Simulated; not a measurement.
Start from CrO2 in the rutile structure (space group P4_2/mnm, No. 136; a = 4.416 Å, c = 2.936 Å; ferromagnetic).

Method: PBEsol+U (U_eff on d states: Cr 3.70 eV), no spin-orbit coupling.

Before the change:

- Band gap = zero
- Lattice parameter a = 4.416 Å

One thing is altered: the non-magnetic state is imposed and the cell is relaxed again.

### Question
How does this affect the band gap and lattice parameter a?

### Answer
The band gap remains zero; the lattice parameter a rises by 0.082 Å, from 4.416 Å to 4.499 Å.

Magnetic state unchecked against other starts. Each relaxation kept the symmetry of its starting cell; stability was not tested.
